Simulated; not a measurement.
Base system: TaN in the rock salt structure (space group Fm-3m, No. 225; a = 4.417 Å). Axes: x, y, z lie along the cube axes.

The values are results of PBE (plane waves to 420 eV, PAW, no spin-orbit coupling), not measurements.

Before the change:

The shortest interatomic distance is 2.209 Å. The pressure comes out as 0.0 GPa and the band gap comes out as zero.

It is then changed as follows: uniaxial strain ε_zz = −0.54 %, all other strain components held at zero; the atoms relax in the strained cell.

Problem. Predict the new energy relative to the base, shortest interatomic distance, pressure and band gap.

Solution. The energy increases by 0.7 meV/atom; the shortest interatomic distance shrinks by 0.012 Å, from 2.209 Å to 2.197 Å; the pressure (mean of the normal stresses, compression positive) goes from zero to 1.8 GPa; the band gap remains zero.

Without a gap, meshes like the base's 18×18×18 leave anisotropic stresses uncertain by several tenths of a GPa, and small strain energies with them. Stability against distortions was not tested. The final runs are not spin-polarised. This is not the structure that TaN has at room temperature and ambient pressure.

The program is an electronic-structure code.
